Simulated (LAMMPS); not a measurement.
Size effects in liquid Ni (melted from an fcc crystal) at 1900 K and zero pressure.

Method: classical MD, pair style eam/alloy, file NiAlH_jea.eam.alloy (LAMMPS).

```tsv
atoms	volume	first peak of g(r)	D(Ni)	rough cost (core-seconds per simulated ps)
108	12.866 ± 0.002 Å³/atom	2.41 Å, height 2.6	(5.8 ± 0.4) × 10^-5 cm²/s	0.15
256	12.886 ± 0.004 Å³/atom	2.45 Å, height 2.6	(5.22 ± 0.08) × 10^-5 cm²/s	0.13
4000	12.8866 ± 0.0009 Å³/atom	2.45 Å, height 2.5	(6.47 ± 0.09) × 10^-5 cm²/s	6
16384	12.8862 ± 0.0008 Å³/atom	2.44 Å, height 2.5	(6.41 ± 0.07) × 10^-5 cm²/s	20
```

Periodic images slow diffusion in small cells, by a term that falls as 1/L. The 108-atom cell's higher D than the 256-atom cell's is within the noise. g(r) was binned at 0.04 Å, so the small shifts of its first peak are no size effect. Costs are rough, and those of the two smallest cells can't be ranked.

Errors of D are the spread over four groups of atoms in one short run; a floor of about 5 %, a picked value, is safer.

Errors shown are sampling errors alone.
